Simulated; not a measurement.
Start of a relaxation of InS on InS (facing S atop S, which symmetry holds and which is mostly a maximum against sliding; InS a predicted or substrate-bound sheet, here free):

```xyz
8
Lattice="3.8734 0.0000 0.0000 -1.9367 3.3545 0.0000 0.0000 0.0000 31.5000" Properties=species:S:1:pos:R:3 pbc="T T T"
S      1.9367     1.1182     9.0000
In     0.0000     2.2363    10.1900
In     0.0000     2.2363    13.0100
S      1.9367     1.1182    14.2000
S      1.9367     1.1182    17.3000
In     0.0000     0.0000    18.4900
In     0.0000     0.0000    21.3100
S      1.9367     1.1182    22.5000
```

All values below come from PBE (plane waves to 420 eV, PAW). Scalar-relativistic, without spin–orbit coupling. Its k-point mesh 9×9×1, Fermi–Dirac width 0.01 eV. A dipole correction is on.

Without a dispersion term the force test is met over a range of spacings. Held fixed: the whole cell; free forces relaxed under 0.012 eV/Å.

Question: What does it relax into, and how much energy is released?

Answer: The energy falls by 0.184 eV, and the end has space group P-3m1, which the start had and the run cannot lower; the largest move of an atom within the cell is 0.747 Å (S8).

```xyz
8
Lattice="3.8734 0.0000 0.0000 -1.9367 3.3545 0.0000 0.0000 0.0000 31.5000" Properties=species:S:1:pos:R:3 pbc="T T T"
S      1.9367     1.1182     8.2529
In     0.0000     2.2363     9.4567
In     0.0000     2.2363    12.2796
S      1.9367     1.1182    13.4838
S      1.9367     1.1182    18.0162
In     0.0000     0.0000    19.2204
In     0.0000     0.0000    22.0433
S      1.9367     1.1182    23.2471
```
